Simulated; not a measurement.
## CaIrO3 (space group Cmcm, No. 63)

```
CELL_PARAMETERS angstrom
      1.58673    -4.83552     0.00000
      1.58673     4.83552     0.00000
      0.00000     0.00000     7.24744
ATOMIC_POSITIONS crystal
  Ca 0.25195 0.74805 0.25000
  Ca 0.74805 0.25195 0.75000
  Ir 0.50000 0.50000 0.00000
  Ir 0.50000 0.50000 0.50000
  O  0.12620 0.87380 0.95081
  O  0.87380 0.12620 0.04919
  O  0.87380 0.12620 0.45081
  O  0.12620 0.87380 0.54919
  O  0.57674 0.42326 0.25000
  O  0.42326 0.57674 0.75000
```

Method: PBEsol (PAW, spin-orbit coupling left out). Γ-centred 15×15×7 mesh, Fermi–Dirac width 0.05 eV.

The volume per atom comes out as 11.12 Å³ and the density comes out as 8.37 g/cm³. The band gap comes out as zero and the total energy is -3055.298 eV/atom (σ→0; compares only within this code and set-up).

Stability against distortions was not tested. No Hubbard U is applied, and correlation can decide whether such a compound is a metal. All final runs are without spin polarisation.
